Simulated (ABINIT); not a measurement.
**A self-consistent single point of LiCa6Ge (Fm-3m, 8 atoms in the cell) with ABINIT**

Method: PBEsol, norm-conserving pseudopotentials (PseudoDojo nc-sr-04 PBEsol standard) (plane waves; ABINIT 10.0.3).

Input:

```
# LiCa6Ge, PseudoDojo nc-sr-04 PBEsol standard
pp_dirpath "./"
pseudos "Li.upf, Ca.upf, Ge.upf"
acell 3*1.0
rprim
        -0.0000000000    9.6314710743    9.6314710743
         9.6314710743   -0.0000000000    9.6314710743
         9.6314710743    9.6314710743   -0.0000000000
natom 8
ntypat 3
znucl 3 20 32
typat 1 2 2 2 2 2 2 3
xred
         0.5000000000    0.5000000000    0.5000000000
         0.5000000000    0.0000000000    0.0000000000
         0.5000000000    0.0000000000    0.5000000000
         0.0000000000    0.5000000000    0.5000000000
         0.0000000000    0.5000000000    0.0000000000
         0.5000000000    0.5000000000    0.0000000000
         0.0000000000    0.0000000000    0.5000000000
         0.0000000000    0.0000000000    0.0000000000
ecut 78 Ry
ixc -116133
occopt 7
tsmear 0.2 eV
nband 49
kptopt 1
ngkpt 4 4 4
nshiftk 1
shiftk 0 0 0
nstep 80
tolvrs 1.0e-10
prtwf 0
prtden 0
enunit 2
```

Log, with long lists cut:

```
 Symmetries : space group Fm -3 m (#225); Bravais cF (face-center cubic)

 -outvars: echo values of preprocessed input variables --------
            acell      1.0000000000E+00  1.0000000000E+00  1.0000000000E+00 Bohr
             ecut      3.90000000E+01 Hartree
           enunit           2
              ixc     -116133
         kptrlatt        4    0    0      0    4    0      0    0    4
          kptrlen      5.44838281E+01
            natom           8
            nband          49
            ngfft          80      80      80
             nkpt           8
            nstep          80
             nsym          48
           ntypat           3
           occopt           7
            rprim     -0.0000000000E+00  9.6314710743E+00  9.6314710743E+00
                       9.6314710743E+00 -0.0000000000E+00  9.6314710743E+00
                       9.6314710743E+00  9.6314710743E+00 -0.0000000000E+00
          spgroup         225
           tolvrs      1.00000000E-10
           tsmear      7.34986508E-03 Hartree
            typat      1  2  2  2  2  2  2  3
             xred      5.0000000000E-01  5.0000000000E-01  5.0000000000E-01
                       5.0000000000E-01  0.0000000000E+00  0.0000000000E+00
                       5.0000000000E-01  0.0000000000E+00  5.0000000000E-01
                       0.0000000000E+00  5.0000000000E-01  5.0000000000E-01
                       0.0000000000E+00  5.0000000000E-01  0.0000000000E+00
                       5.0000000000E-01  5.0000000000E-01  0.0000000000E+00
                       0.0000000000E+00  0.0000000000E+00  5.0000000000E-01
                       0.0000000000E+00  0.0000000000E+00  0.0000000000E+00
            znucl        3.00000   20.00000   32.00000

== DATASET  1 ==================================================================

 Real(R)+Recip(G) space primitive vectors, cartesian coordinates (Bohr,Bohr^-1):
 R(1)=  0.0000000  9.6314711  9.6314711  G(1)= -0.0519131  0.0519131  0.0519131
 R(2)=  9.6314711  0.0000000  9.6314711  G(2)=  0.0519131 -0.0519131  0.0519131
 R(3)=  9.6314711  9.6314711  0.0000000  G(3)=  0.0519131  0.0519131 -0.0519131
 Unit cell volume ucvol=  1.7869314E+03 bohr^3
 Angles (23,13,12)=  6.00000000E+01  6.00000000E+01  6.00000000E+01 degrees

 getcut: wavevector=  0.0000  0.0000  0.0000  ngfft=  80  80  80
         ecut(hartree)=     39.000   => boxcut(ratio)=   2.08922

12 -116133 1 -1 1944                          pspcod,pspxc,lmax,lloc,mmax
     nproj     2     2     0

12 -116133 2 -1 1746                          pspcod,pspxc,lmax,lloc,mmax
     nproj     2     2     2

12 -116133 2 -1 1560                          pspcod,pspxc,lmax,lloc,mmax
     nproj     2     2     2

   8.33438961E+03                                ecore*ucvol(ha*bohr**3)

_setup2: Arith. and geom. avg. npw (full set) are   20783.328   20783.324

--- !BeginCycle
solver: {iscf: 7, nstep: 80, nline: 4, wfoptalg: 0, }
tolerances: {tolvrs: 1.00E-10, }
...

     iter   Etot(hartree)      deltaE(h)  residm     vres2
 ETOT  1  -324.01188605144    -3.240E+02 5.972E-01 7.640E+03
 ETOT  2  -326.90979735783    -2.898E+00 4.699E-02 1.925E+04
 ETOT  3  -327.96244509038    -1.053E+00 1.456E-02 3.721E+03
 ETOT  4  -328.18311224102    -2.207E-01 6.239E-03 6.101E+02
 ETOT  5  -328.20345075626    -2.034E-02 4.539E-03 3.957E+02
 ETOT  6  -328.23072325440    -2.727E-02 2.107E-03 9.608E+00
   [... 8 lines left out ...]
 ETOT 15  -328.23156826097    -3.244E-10 5.428E-04 9.570E-08
 ETOT 16  -328.23156826108    -1.107E-10 2.215E-04 5.389E-08
 ETOT 17  -328.23156826113    -4.400E-11 4.223E-04 1.307E-10
 ETOT 18  -328.23156826108     4.474E-11 1.644E-04 5.644E-09
 ETOT 19  -328.23156826112    -3.195E-11 3.008E-04 3.221E-11

 At SCF step   19       vres2   =  3.22E-11 < tolvrs=  1.00E-10 =>converged.

 Cartesian components of stress tensor (hartree/bohr^3)
  sigma(1 1)=  2.95884292E-05  sigma(3 2)=  0.00000000E+00
  sigma(2 2)=  2.95884292E-05  sigma(3 1)=  0.00000000E+00
  sigma(3 3)=  2.95884292E-05  sigma(2 1)=  0.00000000E+00

 ----iterations are completed or convergence reached----

 reduced coordinates (array xred) for    8 atoms
       0.500000000000      0.500000000000      0.500000000000
       0.500000000000      0.000000000000      0.000000000000
       0.500000000000      0.000000000000      0.500000000000
       0.000000000000      0.500000000000      0.500000000000
       0.000000000000      0.500000000000      0.000000000000
       0.500000000000      0.500000000000      0.000000000000
       0.000000000000      0.000000000000      0.500000000000
       0.000000000000      0.000000000000      0.000000000000
 cartesian forces (eV/Angstrom) at end:
    1     -0.00000000000000    -0.00000000000000    -0.00000000000000
    2     -0.00000000000000    -0.00000000000000    -0.00000000000000
    3     -0.00000000000000    -0.00000000000000    -0.00000000000000
    4     -0.00000000000000    -0.00000000000000    -0.00000000000000
    5     -0.00000000000000    -0.00000000000000    -0.00000000000000
    6     -0.00000000000000    -0.00000000000000    -0.00000000000000
    7     -0.00000000000000    -0.00000000000000    -0.00000000000000
    8     -0.00000000000000    -0.00000000000000    -0.00000000000000
 frms,max,avg= 0.0000000E+00 0.0000000E+00   0.000E+00  0.000E+00  0.000E+00 e/A
 length scales=  1.000000000000  1.000000000000  1.000000000000 bohr
              =  0.529177208590  0.529177208590  0.529177208590 angstroms
 Fermi (or HOMO) energy (hartree) =   0.14890   Average Vxc (hartree)=  -0.30813
 Eigenvalues (hartree) for nkpt=   8  k points:
 kpt#   1, nband= 49, wtk=  0.01563, kpt=  0.0000  0.0000  0.0000 (reduced coord)
  -1.52738   -1.37939   -1.37839   -1.37839   -1.37839   -1.37790   -1.37790   -0.72744
  -0.72744   -0.72744   -0.72733   -0.72733   -0.69032   -0.68756   -0.68756   -0.68756
  -0.68636   -0.68636   -0.68636   -0.68247   -0.68247   -0.68247   -0.68004   -0.68004
  -0.67963   -0.67963   -0.67963   -0.67962   -0.67962   -0.67962   -0.12544    0.02907
   0.11033    0.11033    0.11033    0.12220    0.12877    0.12877    0.12877    0.15570
   0.15714    0.15714    0.18294    0.18294    0.18294    0.18349    0.18349    0.18349
   0.22457
      occupation numbers for kpt#   1
   2.00000    2.00000    2.00000    2.00000    2.00000    2.00000    2.00000    2.00000
   2.00000    2.00000    2.00000    2.00000    2.00000    2.00000    2.00000    2.00000
   2.00000    2.00000    2.00000    2.00000    2.00000    2.00000    2.00000    2.00000
   2.00000    2.00000    2.00000    2.00000    2.00000    2.00000    2.00000    2.00000
   2.00000    2.00000    2.00000    2.00000    1.99989    1.99989    1.99989    0.19133
   0.11307    0.11307    0.00000    0.00000    0.00000    0.00000    0.00000    0.00000
   0.00000
 prteigrs : prtvol=0 or 1, do not print more k-points.

 Fermi (or HOMO) energy (eV) =   4.05189   Average Vxc (eV)=  -8.38458
 Eigenvalues (   eV  ) for nkpt=   8  k points:
 kpt#   1, nband= 49, wtk=  0.01563, kpt=  0.0000  0.0000  0.0000 (reduced coord)
 -41.56207  -37.53514  -37.50794  -37.50794  -37.50794  -37.49469  -37.49469  -19.79457
 -19.79457  -19.79457  -19.79158  -19.79158  -18.78452  -18.70939  -18.70939  -18.70939
 -18.67670  -18.67670  -18.67670  -18.57096  -18.57096  -18.57096  -18.50494  -18.50494
 -18.49376  -18.49376  -18.49376  -18.49332  -18.49332  -18.49332   -3.41338    0.79116
   3.00212    3.00212    3.00212    3.32535    3.50399    3.50399    3.50399    4.23668
   4.27598    4.27598    4.97818    4.97818    4.97818    4.99311    4.99311    4.99312
   6.11086
 prteigrs : prtvol=0 or 1, do not print more k-points.

--- !EnergyTerms
comment             : Components of total free energy in Hartree
kinetic             :  1.51463036752158E+02
hartree             :  9.15995079441637E+01
xc                  : -6.65679084765054E+01
Ewald energy        : -1.82282301654131E+02
psp_core            :  4.66407933326557E+00
local_psp           : -2.94589171256799E+02
non_local_psp       : -3.25125783172229E+01
internal            : -3.28225335675072E+02
'-kT*entropy'       : -6.23258604339436E-03
total_energy        : -3.28231568261115E+02
total_energy_eV     : -8.93163519892300E+03
band_energy         : -5.02072814399939E+01
...

-Cartesian components of stress tensor (GPa)         [Pressure= -8.7052E-01 GPa]
- sigma(1 1)=  8.70521496E-01  sigma(3 2)=  0.00000000E+00
- sigma(2 2)=  8.70521496E-01  sigma(3 1)=  0.00000000E+00
- sigma(3 3)=  8.70521496E-01  sigma(2 1)=  0.00000000E+00

 Calculation completed.
```

The run converged in 19 iterations.

The starting cell comes from a database of computed structures (which also holds hypothetical and non-ambient phases and stackings), without a prior relaxation at this level.

Cost on one core of a shared machine: roughly 7 min.
